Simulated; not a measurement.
Consider the energy of configuration A over configuration B. The value is E(A) − E(B).

Cell A: a slab of composition Sr16Ti12O40 built on SrTiO3 (cubic perovskite, Pm-3m) (100), with 48 atoms on that crystal's sites, 68 atoms, square cell of 7.87 Å (62.0 Å²), symmetry Cm within 0.02 Å, 13.5 Å thick under 16 Å of vacuum, in-plane vectors held at the crystal's; planes from bottom to top: Sr4O4 | Ti4O8 | Sr4O4 | Ti4O8 | Sr4O4 | Sr3O4 | Ti4O8 | Sr, its two faces unlike (dipole correction applied); spin state with PBE: run without spin, k-point mesh 3×3×1.
```
CELL_PARAMETERS angstrom
      7.87284     0.00000     0.00000
      0.00000     7.87284     0.00000
      0.00000     0.00000    29.95388
ATOMIC_POSITIONS crystal
  Sr 0.00209 0.00209 0.27585
  O  0.26349 0.26349 0.26849
  Ti 0.25371 0.25371 0.33373
  O  0.25449 0.00390 0.33176
  O  0.00390 0.25449 0.33176
  Sr 0.00434 0.00434 0.40117
  O  0.24590 0.24590 0.39891
  Ti 0.25425 0.25425 0.46723
  O  0.25424 0.00375 0.46766
  O  0.00375 0.25424 0.46766
  Sr 0.01370 0.01370 0.52701
  O  0.26507 0.26507 0.52870
  Ti 0.20299 0.20299 0.65454
  O  0.08802 0.08802 0.61100
  Sr 0.97255 0.97255 0.71860
  O  0.00964 0.25757 0.68986
  O  0.25757 0.00964 0.68986
  Sr 0.00997 0.50696 0.27595
  O  0.24373 0.74591 0.26885
  Ti 0.25500 0.75498 0.33264
  O  0.25462 0.50535 0.33610
  O  0.00474 0.75457 0.33751
  Sr 0.00300 0.50530 0.40118
  O  0.26755 0.76382 0.40106
  Ti 0.25290 0.75401 0.46681
  O  0.25455 0.50644 0.46307
  O  0.00449 0.75424 0.46352
  Sr 0.00723 0.50095 0.52665
  O  0.23390 0.74675 0.53436
  Sr 0.22856 0.75744 0.61765
  O  0.94702 0.49622 0.60884
  Ti 0.97213 0.49361 0.66885
  O  0.99351 0.71763 0.67945
  O  0.23184 0.45997 0.65945
  Sr 0.50696 0.00997 0.27595
  O  0.74591 0.24373 0.26885
  Ti 0.75498 0.25500 0.33264
  O  0.75457 0.00474 0.33751
  O  0.50535 0.25462 0.33610
  Sr 0.50530 0.00300 0.40118
  O  0.76382 0.26755 0.40106
  Ti 0.75401 0.25290 0.46681
  O  0.75424 0.00449 0.46352
  O  0.50644 0.25455 0.46307
  Sr 0.50095 0.00723 0.52665
  O  0.74675 0.23390 0.53436
  Sr 0.75744 0.22856 0.61765
  O  0.49622 0.94702 0.60884
  Ti 0.49361 0.97213 0.66885
  O  0.45997 0.23184 0.65945
  O  0.71763 0.99351 0.67945
  Sr 0.49847 0.49847 0.27598
  O  0.76585 0.76585 0.26941
  Ti 0.75422 0.75422 0.33292
  O  0.75464 0.50463 0.33176
  O  0.50463 0.75464 0.33176
  Sr 0.50531 0.50531 0.40086
  O  0.74213 0.74213 0.40173
  Ti 0.75584 0.75584 0.46871
  O  0.75486 0.50448 0.47162
  O  0.50448 0.75486 0.47162
  Sr 0.49550 0.49550 0.52489
  O  0.77546 0.77546 0.53464
  Sr 0.74387 0.74387 0.61635
  O  0.52489 0.52489 0.60464
  Ti 0.48752 0.48752 0.66200
  O  0.46877 0.72498 0.67739
  O  0.72498 0.46877 0.67739
```

Cell B: a slab of composition Sr16Ti12O40 built on SrTiO3 (cubic perovskite, Pm-3m) (100), with 48 atoms on that crystal's sites, 68 atoms, square cell of 7.87 Å (62.0 Å²), symmetry P4mm within 0.02 Å, 12.2 Å thick under 16 Å of vacuum, in-plane vectors held at the crystal's; planes from bottom to top: Sr4O4 | Ti4O8 | Sr4O4 | Ti4O8 | Sr4O4 × 2 | Ti4O8, its two faces unlike (dipole correction applied); spin state with PBE: run without spin, k-point mesh 3×3×1.
```xyz
68
Lattice="7.8728 0.0000 0.0000 0.0000 7.8728 0.0000 0.0000 0.0000 28.4418" Properties=species:S:1:pos:R:3 pbc="T T T"
Sr     0.0000     0.0000     8.2811
O      1.9682     1.9682     8.0668
Ti     1.9682     1.9682     9.9886
O      1.9682     0.0000    10.0280
O      0.0000     1.9682    10.0280
Sr     0.0000     0.0000    12.0283
O      1.9682     1.9682    12.0147
Ti     1.9682     1.9682    14.0169
O      1.9682     0.0000    13.9845
O      0.0000     1.9682    13.9845
Sr     0.0000     0.0000    15.7655
O      1.9682     1.9682    15.9799
Sr     1.9682     1.9682    18.5600
O      0.0000     0.0000    18.2499
Ti     0.0000     0.0000    20.0899
O      0.0000     1.9682    20.2215
O      1.9682     0.0000    20.2215
Sr     0.0000     3.9364     8.2811
O      1.9682     5.9046     8.0668
Ti     1.9682     5.9046     9.9886
O      1.9682     3.9364    10.0280
O      0.0000     5.9046    10.0280
Sr     0.0000     3.9364    12.0283
O      1.9682     5.9046    12.0147
Ti     1.9682     5.9046    14.0169
O      1.9682     3.9364    13.9845
O      0.0000     5.9046    13.9845
Sr     0.0000     3.9364    15.7655
O      1.9682     5.9046    15.9799
Sr     1.9682     5.9046    18.5600
O      0.0000     3.9364    18.2499
Ti     0.0000     3.9364    20.0899
O      0.0000     5.9046    20.2215
O      1.9682     3.9364    20.2215
Sr     3.9364     0.0000     8.2811
O      5.9046     1.9682     8.0668
Ti     5.9046     1.9682     9.9886
O      5.9046     0.0000    10.0280
O      3.9364     1.9682    10.0280
Sr     3.9364     0.0000    12.0283
O      5.9046     1.9682    12.0147
Ti     5.9046     1.9682    14.0169
O      5.9046     0.0000    13.9845
O      3.9364     1.9682    13.9845
Sr     3.9364     0.0000    15.7655
O      5.9046     1.9682    15.9799
Sr     5.9046     1.9682    18.5600
O      3.9364     0.0000    18.2499
Ti     3.9364     0.0000    20.0899
O      3.9364     1.9682    20.2215
O      5.9046     0.0000    20.2215
Sr     3.9364     3.9364     8.2811
O      5.9046     5.9046     8.0668
Ti     5.9046     5.9046     9.9886
O      5.9046     3.9364    10.0280
O      3.9364     5.9046    10.0280
Sr     3.9364     3.9364    12.0283
O      5.9046     5.9046    12.0147
Ti     5.9046     5.9046    14.0169
O      5.9046     3.9364    13.9845
O      3.9364     5.9046    13.9845
Sr     3.9364     3.9364    15.7655
O      5.9046     5.9046    15.9799
Sr     5.9046     5.9046    18.5600
O      3.9364     3.9364    18.2499
Ti     3.9364     3.9364    20.0899
O      3.9364     5.9046    20.2215
O      5.9046     3.9364    20.2215
```

All numbers come from an electronic-structure code, plane waves with PAW, the program's default PAW set, cutoff 420 eV, 500 eV for r2SCAN. The structures are at rest with PBE, within the held lattices; other levels are single points on them. HSE06 runs on coarser k-point meshes, mended by the PBE difference between the two meshes. Neutral cells; Fermi-Dirac smearing of at most 0.05 eV in the solids, energies taken to zero width. The lattices are those relaxed with PBE or held as stated, so at other levels the solids can be strained, which adds to the spread. Larger cells are relaxed from a start prepared with the learned potential CHGNet, on a coarser mesh till forces fall under 0.03 eV/Å, which some starts already meet. A dispersion term (D3(BJ), or D4 for r2SCAN) was computed beside these levels and is taken off wherever the name lacks it. Static lattices, no vibrational contributions. No structure search was made; lower ones may exist. Values are for these cell sizes. Cell A has symmetry Cm within 0.02 Å and got no random move, so less symmetric positions, which may lie lower, weren't tried. Cell B has symmetry P4mm within 0.02 Å and got no random move, so less symmetric positions, which may lie lower, weren't tried.

Problem. What is the computed value (r2SCAN)?

Solution. 0.71 eV for A less B, so B lies lower.

Problem. What do the other levels give, and how wide is the spread?

Solution. 
| Functional | value (eV) | less r2SCAN |
|---|---|---|
| PBE | 0.50 | -0.21 |
| HSE06 | 0.41 | -0.30 |

The levels shown span 0.30 eV, from HSE06 (0.41) to r2SCAN (0.71).
